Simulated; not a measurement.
**CdSe (wurtzite type) under epitaxial strain on (0001)**

In-plane vectors held, the normal and the atoms relaxed at PBE; strains carry about 0.1 % of mesh error. Materials are held in the type named, stable or not.

Values marked by level come from PBE (plane waves to 420 eV, PAW); r2SCAN (plane waves to 500 eV, PAW); PBE with spin-orbit coupling (plane waves to 420 eV, PAW); HSE06 (plane waves to 420 eV, PAW); HSE06 with spin-orbit coupling (plane waves to 420 eV, PAW). Geometries and values that name no level are of the first. Values not marked SOC have no spin–orbit coupling; PBE gaps are too small against experiment. HSE06 ran on meshes of its own (6×6×3, 6×6×2); its edges and gaps are taken over the mesh and over extra points off it, mostly where PBE has its edges.

```
in-plane lattice of  strain a1 (%)  strain a2 (%)  strain along the normal (%)  PBE gap (eV)  HSE06 gap (eV)  HSE06+SOC gap (eV)
-------------------  -------------  -------------  ---------------------------  ------------  --------------  ------------------
ZnSe -1 %                    -8.57          -8.57                        +7.31          0.02            0.90                0.76
ZnSe                         -7.65          -7.65                        +6.50          0.14            1.03                0.88
ZnSe +1 %                    -6.73          -6.73                        +5.71           ___            1.13                0.99
CdS -1 %                     -5.21          -5.21                        +4.43           ___            1.27                1.13
CdS                          -4.26          -4.26                        +3.60          0.43            1.34                1.20
CdSe -3 %                    -3.00          -3.00                        +2.53          0.49            1.40                1.26
MgSe                         -2.87          -2.87                        +2.39          0.49            1.41                1.27
CdSe -2 %                    -2.00          -2.00                        +1.68          0.52            1.44                1.30
CdS +3 %                     -1.38          -1.38                        +1.17          0.53            1.45                1.31
CdSe +1 %                    +1.00          +1.00                        -0.83          0.52            1.44                1.30
CdSe +2 %                    +2.00          +2.00                        -1.70          0.46            1.37                1.26
CdSe +3 %                    +3.00          +3.00                        -2.48          0.41            1.31                1.20
```

Question: Complete the blanks.

Answer: 
- ZnSe +1 %, PBE gap (eV): 0.23
- CdS -1 %, PBE gap (eV): 0.36
